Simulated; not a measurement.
Consider a periodic stack without vacuum, fluorite-type CoSi2 (0 0 1) on zinc-blende InP (0 0 1) (film strained to the substrate, started from cuts of the bulks and a machine-learned relaxation): substrate slab In24P20, film Co20Si40, surface cells [[2, 0], [2, 2]] and [[-3, -1], [-1, -2]], film strained by -0.5 and -0.5 %, outermost planes In/In and Si/Co as cut, which need not be the usual terminations and can put a slab off its formula. Its start:

```yaml
crystal:
  lattice:
    - [8.42672, 0.00129, 0.19572]
    - [0.00246, 8.42712, -0.16380]
    - [-3.19137, 3.30982, 27.96397]
  atoms:
    - { symbol: In, position: [0.11369, 0.93430, 0.13107] }
    - { symbol: In, position: [0.61134, 0.92610, 0.12327] }
    - { symbol: In, position: [0.12365, 0.43530, 0.12985] }
    - { symbol: In, position: [0.61070, 0.41521, 0.11954] }
    - { symbol: In, position: [0.86342, 0.27182, 0.03013] }
    - { symbol: In, position: [0.31300, 0.19149, 0.01102] }
    - { symbol: In, position: [0.83046, 0.78274, 0.01749] }
    - { symbol: In, position: [0.32212, 0.80320, 0.03272] }
    - { symbol: In, position: [0.17811, 0.86032, 0.33700] }
    - { symbol: In, position: [0.67849, 0.86377, 0.33901] }
    - { symbol: In, position: [0.17792, 0.35964, 0.33752] }
    - { symbol: In, position: [0.68101, 0.36201, 0.33941] }
    - { symbol: In, position: [0.89194, 0.14897, 0.23212] }
    - { symbol: In, position: [0.39895, 0.14619, 0.23236] }
    - { symbol: In, position: [0.89312, 0.64383, 0.23110] }
    - { symbol: In, position: [0.40335, 0.64494, 0.23318] }
    - { symbol: In, position: [0.25050, 0.80651, 0.55426] }
    - { symbol: In, position: [0.73948, 0.77407, 0.55122] }
    - { symbol: In, position: [0.23109, 0.31243, 0.55228] }
    - { symbol: In, position: [0.75967, 0.28248, 0.55226] }
    - { symbol: In, position: [0.96232, 0.07426, 0.44625] }
    - { symbol: In, position: [0.45964, 0.07853, 0.44388] }
    - { symbol: In, position: [0.96228, 0.57962, 0.44230] }
    - { symbol: In, position: [0.45897, 0.57577, 0.44456] }
    - { symbol: P, position: [0.12376, 0.20195, 0.07894] }
    - { symbol: P, position: [0.59290, 0.17789, 0.06238] }
    - { symbol: P, position: [0.08392, 0.70558, 0.07718] }
    - { symbol: P, position: [0.59114, 0.69051, 0.06852] }
    - { symbol: P, position: [0.16125, 0.12837, 0.28403] }
    - { symbol: P, position: [0.66196, 0.13092, 0.28633] }
    - { symbol: P, position: [0.16201, 0.62662, 0.28384] }
    - { symbol: P, position: [0.66653, 0.62949, 0.28681] }
    - { symbol: P, position: [0.38583, 0.91184, 0.18027] }
    - { symbol: P, position: [0.87179, 0.91485, 0.17986] }
    - { symbol: P, position: [0.39273, 0.41382, 0.17946] }
    - { symbol: P, position: [0.87426, 0.41268, 0.17695] }
    - { symbol: P, position: [0.23146, 0.07227, 0.49941] }
    - { symbol: P, position: [0.72298, 0.04865, 0.49846] }
    - { symbol: P, position: [0.22361, 0.57503, 0.49745] }
    - { symbol: P, position: [0.73045, 0.54846, 0.49597] }
    - { symbol: P, position: [0.44241, 0.84417, 0.39142] }
    - { symbol: P, position: [0.94617, 0.84798, 0.39087] }
    - { symbol: P, position: [0.44367, 0.34520, 0.39099] }
    - { symbol: P, position: [0.94763, 0.34098, 0.39203] }
    - { symbol: Co, position: [0.84045, 0.56299, 0.78254] }
    - { symbol: Co, position: [0.44579, 0.76535, 0.78025] }
    - { symbol: Co, position: [0.64451, 0.16814, 0.78057] }
    - { symbol: Co, position: [0.24838, 0.36475, 0.77950] }
    - { symbol: Co, position: [0.04681, 0.95865, 0.78333] }
    - { symbol: Co, position: [0.91779, 0.29345, 0.68846] }
    - { symbol: Co, position: [0.51549, 0.50031, 0.67887] }
    - { symbol: Co, position: [0.71864, 0.89441, 0.68219] }
    - { symbol: Co, position: [0.31040, 0.09931, 0.68363] }
    - { symbol: Co, position: [0.11380, 0.69676, 0.68743] }
    - { symbol: Co, position: [0.88584, 0.52059, 0.97124] }
    - { symbol: Co, position: [0.53706, 0.71524, 0.97862] }
    - { symbol: Co, position: [0.71199, 0.06990, 0.97562] }
    - { symbol: Co, position: [0.28848, 0.31280, 0.91982] }
    - { symbol: Co, position: [0.08542, 0.88668, 0.97291] }
    - { symbol: Co, position: [0.98306, 0.23748, 0.87943] }
    - { symbol: Co, position: [0.56270, 0.42450, 0.88078] }
    - { symbol: Co, position: [0.77132, 0.83482, 0.87351] }
    - { symbol: Co, position: [0.36909, 0.03865, 0.87908] }
    - { symbol: Co, position: [0.19101, 0.61732, 0.88033] }
    - { symbol: Si, position: [0.63095, 0.67969, 0.73211] }
    - { symbol: Si, position: [0.23064, 0.88155, 0.73413] }
    - { symbol: Si, position: [0.43096, 0.28359, 0.73119] }
    - { symbol: Si, position: [0.02983, 0.48082, 0.73465] }
    - { symbol: Si, position: [0.83233, 0.07501, 0.73495] }
    - { symbol: Si, position: [0.72768, 0.38380, 0.73302] }
    - { symbol: Si, position: [0.33293, 0.57988, 0.73232] }
    - { symbol: Si, position: [0.53121, 0.98164, 0.73260] }
    - { symbol: Si, position: [0.13088, 0.17655, 0.73490] }
    - { symbol: Si, position: [0.92755, 0.77840, 0.73484] }
    - { symbol: Si, position: [0.71461, 0.41491, 0.63726] }
    - { symbol: Si, position: [0.28805, 0.60527, 0.63805] }
    - { symbol: Si, position: [0.50027, 0.01077, 0.64022] }
    - { symbol: Si, position: [0.09514, 0.21576, 0.63608] }
    - { symbol: Si, position: [0.90734, 0.81139, 0.63573] }
    - { symbol: Si, position: [0.58617, 0.72550, 0.63139] }
    - { symbol: Si, position: [0.18675, 0.91274, 0.63884] }
    - { symbol: Si, position: [0.41696, 0.30038, 0.63324] }
    - { symbol: Si, position: [0.00234, 0.50891, 0.63959] }
    - { symbol: Si, position: [0.81170, 0.11486, 0.64003] }
    - { symbol: Si, position: [0.68704, 0.62136, 0.92228] }
    - { symbol: Si, position: [0.29555, 0.80917, 0.93000] }
    - { symbol: Si, position: [0.52305, 0.19382, 0.92741] }
    - { symbol: Si, position: [0.06153, 0.43213, 0.92833] }
    - { symbol: Si, position: [0.88295, 0.01485, 0.92362] }
    - { symbol: Si, position: [0.79038, 0.31249, 0.92982] }
    - { symbol: Si, position: [0.41055, 0.53654, 0.93638] }
    - { symbol: Si, position: [0.58873, 0.91189, 0.92306] }
    - { symbol: Si, position: [0.16946, 0.07961, 0.92619] }
    - { symbol: Si, position: [0.98641, 0.71843, 0.92222] }
    - { symbol: Si, position: [0.75780, 0.34781, 0.83144] }
    - { symbol: Si, position: [0.36307, 0.54729, 0.82744] }
    - { symbol: Si, position: [0.55486, 0.95178, 0.82823] }
    - { symbol: Si, position: [0.15959, 0.15028, 0.82806] }
    - { symbol: Si, position: [0.96861, 0.74182, 0.83063] }
    - { symbol: Si, position: [0.65363, 0.64234, 0.82957] }
    - { symbol: Si, position: [0.26238, 0.84395, 0.83116] }
    - { symbol: Si, position: [0.45810, 0.24746, 0.82830] }
    - { symbol: Si, position: [0.06142, 0.44877, 0.82822] }
    - { symbol: Si, position: [0.86029, 0.05454, 0.82899] }
```

The start was prepared with a machine-learned potential and then seven earlier steps of this PBE relaxation, and the result is one local minimum, with the in-plane cell held and forces under 0.04 eV/Å; the film can end far from its bulk form.

Method: PBE (plane waves to 420 eV, PAW). Scalar-relativistic, without spin–orbit coupling; the runs are not spin-polarised; PBE gaps are too small against experiment. Its k-point mesh 3×3×1, Fermi–Dirac width 0.05 eV.

Q: Predict the relaxed interface.

A: 
| Item | Value |
|---|---|
| interface area | 71.0 Å² |
| period | 27.99 Å |
| gaps between the outermost planes at the two interfaces | 2.15 and 0.90 Å |
| In–Si contacts across the interfaces within 1.22 times the sum of covalent radii | 11, mean 2.78 Å |
| Co–In contacts across the interfaces within 1.22 times the sum of covalent radii | 9, mean 2.66 Å |
| Co–P contacts across the interfaces within 1.22 times the sum of covalent radii | 2, mean 2.43 Å |
| estimate of the barrier | withheld, since the two interfaces are unlike |
